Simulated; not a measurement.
Adsorption energy and surface dipole of H on the 1x1 (111) surface of fcc Ir, one in a 2x1 cell, started at the site 'hollow Ir-Ir-Ir over Ir at depth 4.4 Å', worked from the runs' numbers; total energies count from the potentials' own zero.

Calculation: PBE (plane waves to 420 eV, PAW).

Set-up: 9 atoms, 6.6 Å thick at the start under the adsorbate (thin: gaps and levels are the slab's own); mesh 6x12x1; 0.1 eV smearing; dipole correction on; 4 atoms held, the rest relaxed; symmetry of the start imposed; no spin, no spin-orbit, no U, no dispersion correction. At the end it is bonded to 3 Ir. In PBE this state lies 0.04 eV over the lowest of the starts that converged ('top Ir').

```tsv
quantity	value
slab with the adsorbate	-95495.073 eV
clean slab, same cell and mesh	-95478.847 eV
reference, ½ H2(g)	-15.872 eV
area of the cell	12.98 Å²
change of the step from the bottom to the top vacuum level	-0.294 eV
```

Question: What is the adsorption energy against this reference?

Answer: E(slab + adsorbate) − E(slab) − E(reference) = -0.35 eV, so in this state the adsorbate is more stable than in the reference, at a coverage of 7.71 a nm².

Question: What dipole does adsorption add to the slab along the outward normal (Helmholtz relation, ε₀ = 0.005526 e/(V·Å))?

Answer: p = −ε₀·A·ΔV = 0.021 e·Å = 0.10 D; its positive end points to the vacuum, which lowers the vacuum level.
